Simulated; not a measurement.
```xyz
24
Lattice="3.0378 0.0000 0.0000 0.0000 3.0378 0.0000 0.0000 0.0000 26.6693" Properties=species:S:1:pos:R:3 pbc="T T T"
Mg     0.0000     0.0000    -0.0240
O      1.5189     1.5189    -0.0069
Mg     1.5189     1.5189     2.1014
O      0.0000     0.0000     2.0980
Mg     0.0000     0.0000     4.2126
O      1.5189     1.5189     4.2133
Mg     1.5189     1.5189     6.3265
O      0.0000     0.0000     6.3258
Mg     0.0000     0.0000     8.4377
O      1.5189     1.5189     8.4411
Mg     1.5189     1.5189    10.5631
O      0.0000     0.0000    10.5460
Sc     0.0000     0.0000    12.8095
N      1.5189     1.5189    12.8120
Sc     1.5189     1.5189    15.1223
N      0.0000     0.0000    15.1209
Sc     0.0000     0.0000    17.4438
N      1.5189     1.5189    17.4437
Sc     1.5189     1.5189    19.7645
N      0.0000     0.0000    19.7647
Sc     0.0000     0.0000    22.0860
N      1.5189     1.5189    22.0875
Sc     1.5189     1.5189    24.3988
N      0.0000     0.0000    24.3963
```

Calculation: PBE (plane waves to 420 eV, PAW). No spin–orbit coupling; PBE gaps are too small against experiment. Its k-point mesh 10×10×1, Fermi–Dirac width 0.01 eV.

This cell holds two materials in layers. Name them, and give its gap.

A (001) superlattice of 6 layers of MgO and 6 of ScN (both in the rock salt type), in-plane lattice that of MgO strained by +1 %; the cell holds Mg6O6Sc6N6.
The strain of bulk MgO held on this lattice, in plane and along the normal is +1.00 %, then -0.65 % and the PBE gap of the superlattice over the mesh and listed points off it comes out as under 0.05 eV, a closing that PBE's small gaps can cause.
